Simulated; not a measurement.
Mg2Si (space group Fm-3m, No. 225)

```
CELL_PARAMETERS angstrom
      0.00000     3.16894     3.16894
      3.16894     0.00000     3.16894
      3.16894     3.16894     0.00000
ATOMIC_POSITIONS crystal
  Si 0.00000 0.00000 0.00000
  Mg 0.25000 0.25000 0.25000
  Mg 0.75000 0.75000 0.75000
```

Computed with r2SCAN, PAW, 500 eV (no SOC). Γ-centred 9×9×9 mesh, Fermi–Dirac width 0.05 eV.

| Item | Value |
|---|---|
| Volume per atom | 21.22 Å³ |
| Density | 2.00 g/cm³ |
| Band gap | 0.45 eV, indirect, Γ → X |
| Electron mass | 0.56 mₑ along k, 0.19 mₑ across |
| Hole mass (degenerate bands, along [100]) | 0.17, 0.34, 0.34 mₑ |
| Lowest conduction-band minima above the VBM | X along ⟨100⟩ 0.45 eV; L along ⟨111⟩ 1.76 eV |
| Total energy | -1497.497 eV/atom (σ→0; compares only within this code and set-up) |

Effective masses come from finite differences of ±0.01 Å⁻¹. Along k means along the line from Γ to the band edge. Whether these cells are dynamically stable was not tested.
